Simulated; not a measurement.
Functionals compared on Cl on the 1x1 (101) surface of anatase TiO2 (cut with top plane O), one in a 2x1 cell, started at the site 'top O', in the program (plane waves, PAW). The structure was relaxed with PBE; the other rows are single points on it, each with its references at the same level. Cutoff 420 eV (500 eV for r2SCAN). The points keep PBE's geometry, so the relaxation of a polaron and the settling of charge on one site are left out.

Model: 37-atom slab, 9.4 Å thick at the start under the adsorbate (thin: gaps and levels are the slab's own), 3x4x1 mesh, Fermi-Dirac 0.01 eV, dipole correction, 14 atoms held, the rest relaxed; no symmetry held; spin-polarised, ending with about 1.0 μB a cell; orders that need a larger cell were not tried, no spin-orbit, no U, no dispersion correction. At the end the Cl sits 2.35 Å from an O and 2.55 Å from a Ti. In PBE it is, or lies within 0.03 eV of, the lowest of the starts that converged. These notes are the PBE run's. r2SCAN: The program's check for a lower electronic state was not made. Adsorption energies are against ½ Cl2(g). A negative adsorption energy means that the adsorbate is more stable on the surface than in its reference.

```json
[
 {"functional": "PBE", "adsorption energy (eV)": "0.92", "gap of the slab on its k-mesh (eV)": "0.92", "highest filled level below the top vacuum level (eV)": "7.83", "magnetic moment of the cell (μB)": "1.00", "rough cost of the single point": "–"},
 {"functional": "RPBE", "adsorption energy (eV)": "1.05", "gap of the slab on its k-mesh (eV)": "0.95", "highest filled level below the top vacuum level (eV)": "7.75", "magnetic moment of the cell (μB)": "1.00", "rough cost of the single point": "about 5 core-minutes (a rough figure)"},
 {"functional": "r2SCAN", "adsorption energy (eV)": "[?]", "gap of the slab on its k-mesh (eV)": "[?]", "highest filled level below the top vacuum level (eV)": "[?]", "magnetic moment of the cell (μB)": "1.00", "rough cost of the single point": "roughly 7 core-minutes"}
]
```

**Question.** Complete the blanks.

**Answer.** 
- r2SCAN, adsorption energy (eV): 0.74
- r2SCAN, gap of the slab on its k-mesh (eV): 1.40
- r2SCAN, highest filled level below the top vacuum level (eV): 8.13

The program is a code for electronic structure.
